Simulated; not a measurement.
**Reaction energy: levels of theory**

Consider the reaction energy. Reaction: 3 Si (diamond) + 5 Y (hcp) → Y5Si3 (P6₃/mcm). A negative value means that the right-hand side lies lower.

Y5Si3 (P6₃/mcm), 16 atoms in the cell, a perfect crystal; this is a cell from a database of computed structures that this text hasn't matched to a measured one. Conventional cell: a = b = 8.452 Å, c = 6.381 Å, α = β = 90.00°, γ = 120.00°.

The program with PAW potentials; structures come from PBE relaxations, nuclei static, no net charge. The program runs with its default PAW set. Other levels take these structures. The lattices are those relaxed with PBE, so at other levels the solids can be strained, which adds to the spread. Only PBE was run with a dispersion term, D3(BJ), which is taken off in the row named PBE.

| Method | value (eV) |
|---|---|
| PBE | -5.85 |
| PBE+D3(BJ) | -6.21 |
| LDA | -6.20 |
| PBEsol | … |
| RPBE | … |

Task: Fill in the missing entries.

Result: 
- PBEsol, value (eV): -6.15
- RPBE, value (eV): -5.71

The levels span 0.50 eV, from PBE+D3(BJ) (-6.21) to RPBE (-5.71).
